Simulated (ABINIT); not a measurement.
A worked fit of the energy against the mesh, with one run withheld: GaP (R3m, 2 atoms in the cell)

```
GaP
1.0
    0.00000     2.73318     2.73318
    2.73318     0.00000     2.73318
    2.73318     2.73318     0.00000
Ga P
1 1
Direct
  0.00528   0.00528   0.00528
  0.25000   0.25000   0.25000
```

Method of the run: PBE, PAW (JTH v2.0 PBE PAW) (plane waves; ABINIT).

Base settings: pseudos = [Ga.GGA_PBE-JTH.xml, P.GGA_PBE-JTH.xml]; ecut = 21 Ha; pawecutdg = 42 Ha; pawxcdev = 0; occopt = 3; tsmear = 0.02 eV; ngkpt = 4 4 4; nshiftk = 1; shiftk = 0 0 0; potentials = JTH v2.0 PBE PAW.

The last step of the ladder, which sets the zero, is ngkpt = 23 23 23.

The starting cell has typed, rounded lattice constants, without a prior relaxation at this level. Its lattice was rescaled by up to half a per cent. One atom was moved a little off its site on purpose.

In a gapped crystal the sum over the mesh converges exponentially with the size of the supercell that the mesh stands for: ln(ΔF) = a + b·N.

| ngkpt | divisions along the first axis | F less the last step's (meV/atom) | ln of it |
|---|---|---|---|
| 6 6 6 | 6 | 8.07 | 2.088 |
| 7 7 7 | 7 | 3.07 | 1.122 |
| 8 8 8 | 8 | 1.23 | 0.207 |
| 9 9 9 | 9 | ? | ? |
| 10 10 10 | 10 | 0.22 | -1.514 |

**Question.** Fit the line to the 4 rows given and predict the withheld one.

**Answer.** Means: x̄ = 7.7500, ȳ = 0.47575. Σ(x − x̄)(y − ȳ) = -7.850 and Σ(x − x̄)² = 8.750, so b = -0.8972 and a = ȳ − b·x̄ = 7.4290; each further division cuts the miss by a factor of 2.5. The largest residual of the fitted rows is 0.044. At x = 9 the line gives -0.646, that is 0.52 meV/atom. The run gave 0.52 meV/atom, a miss of 0.00 meV/atom (0 %). The table is a window of a longer ladder. The rows were chosen because the form fits them, the withheld one included, so this shows the method and is no test of the form.

Left out of this page: 8 runs of the series outside the window shown, repeating another row's setting, or not comparable.
